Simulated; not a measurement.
The reference is MgSe in the rock salt structure (space group Fm-3m, No. 225; a = 5.508 Å). Axes: x, y, z lie along the cube axes.

All numbers come from Kohn–Sham DFT with the PBE functional, run with PAW and 420 eV plane waves, spin-orbit coupling left out.

Before the change:

The pressure is 0.01 GPa and the valley order is X along ⟨100⟩ 1.77 eV; Γ 2.40 eV.

Perturbation: compressive biaxial strain of 0.50 % in the plane normal to [001], as in epitaxy on a mismatched substrate; the out-of-plane cell vector and the atoms relax.

Task: What happens to the pressure?

Result: The pressure (mean of the normal stresses, compression positive) increases by 0.437 GPa (0.01 GPa → 0.44 GPa).

Task: What does the calculation give for the valley order after the change?

Result: The valley order (the lowest conduction-band minima on the path, energy above the VBM, named in the base's zone) goes from X along ⟨100⟩ 1.77 eV; Γ 2.40 eV to X along [100] 1.75 eV; X along [001] 1.78 eV; Γ 2.42 eV.

The levels and masses belong to the bands next to the band gap. No phonon test of stability was made.
